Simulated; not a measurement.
Start from a 16-atom supercell of Si in the diamond structure (space group Fd-3m, No. 227) at its relaxed geometry.

```
CELL_PARAMETERS angstrom
      0.00000     5.44406     5.44406
      5.44406     0.00000     5.44406
      5.44406     5.44406     0.00000
ATOMIC_POSITIONS crystal
  Si 0.25000 0.25000 0.25000
  Si 0.25000 0.25000 0.75000
  Si 0.25000 0.75000 0.25000
  Si 0.25000 0.75000 0.75000
  Si 0.75000 0.25000 0.25000
  Si 0.75000 0.25000 0.75000
  Si 0.75000 0.75000 0.25000
  Si 0.75000 0.75000 0.75000
  Si 0.37500 0.37500 0.37500
  Si 0.37500 0.37500 0.87500
  Si 0.37500 0.87500 0.37500
  Si 0.37500 0.87500 0.87500
  Si 0.87500 0.37500 0.37500
  Si 0.87500 0.37500 0.87500
  Si 0.87500 0.87500 0.37500
  Si 0.87500 0.87500 0.87500
```

Method: Kohn–Sham DFT with the r2SCAN functional, run with PAW and 500 eV plane waves, no SOC, earlier PAW set.

One neutral defect a cell, atoms relaxed at fixed cell.

One change was made to it. Results:

```csv
quantity,base,after
largest displacement of a host atom from its site in the perfect cell,–,0.03 Å
pressure,0.0 GPa,0.4 GPa
```

### Question
Which of these changes matches the shifts?
A. H interstitial (started 2.22 Å from the nearest host atom)
B. Si interstitial (started 2.36 Å from the nearest host atom), symmetric start
C. Li interstitial (started 2.22 Å from the nearest host atom)

### Answer
A, H interstitial (started 2.22 Å from the nearest host atom). For comparison, the pressure in the other runs: Li interstitial (started 2.22 Å from the nearest host atom) gives 1.2 GPa; Si interstitial (started 2.36 Å from the nearest host atom), symmetric start gives 3.2 GPa.

The magnetic state is the one reached from the starting moments; the real material's order can differ, and small cells can't hold many antiferromagnetic ones. In so small a cell the defect repeats every few ångströms: this is an ordered compound, not a dilute defect. The mesh was chosen for an insulator and is coarse for the gapless case. Defects with a symmetric start kept the site's symmetry and may sit on a saddle; the others started slightly shaken. Seeded moments were not kept for H interstitial (started 2.22 Å from the nearest host atom), Li interstitial (started 2.22 Å from the nearest host atom) and Si interstitial (started 2.36 Å from the nearest host atom).
